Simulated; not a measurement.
Band offset of Si/Si0.5Ge0.5 (110) on Ge by the potential line-up, from a (110) superlattice of 8 layers of Si and 8 of Si0.5Ge0.5 (both in the zinc blende type), in-plane lattice that of Ge; the cell holds Si96Ge32 (the alloy is one fixed pattern in a 16-atom cell, repeated, and so ordered). Offsets are the edge of Si0.5Ge0.5 less that of Si.

Levels used, each named beside its values: PBE (plane waves to 420 eV, PAW); HSE06 (plane waves to 420 eV, PAW). Geometries and values that name no level are of the first. Scalar-relativistic, without spin–orbit coupling; PBE gaps are too small against experiment. Its k-point mesh 4×3×1, Fermi–Dirac width 0.01 eV. HSE06 ran on meshes of its own (5×4×5, 2×2×4); its edges and gaps are taken over the mesh and over extra points off it, mostly where PBE has its edges.

```json
[
 {"quantity (eV)": "valence edge over the bulk's mean potential (HSE06)", "Si": "3.965", "Si0.5Ge0.5": "3.683"},
 {"quantity (eV)": "conduction edge over the same (HSE06)", "Si": "4.768", "Si0.5Ge0.5": "4.476"}
]
```

In the superlattice the mean electrostatic potential energy in Si0.5Ge0.5 lies +0.456 eV against that in Si (PBE).

Task: Work out the offsets and the type of alignment.

Result: Valence: 3.683 − (3.965) + (+0.456) = +0.174 eV. Conduction: 4.476 − (4.768) + (+0.456) = +0.164 eV. The junction is type II (staggered).
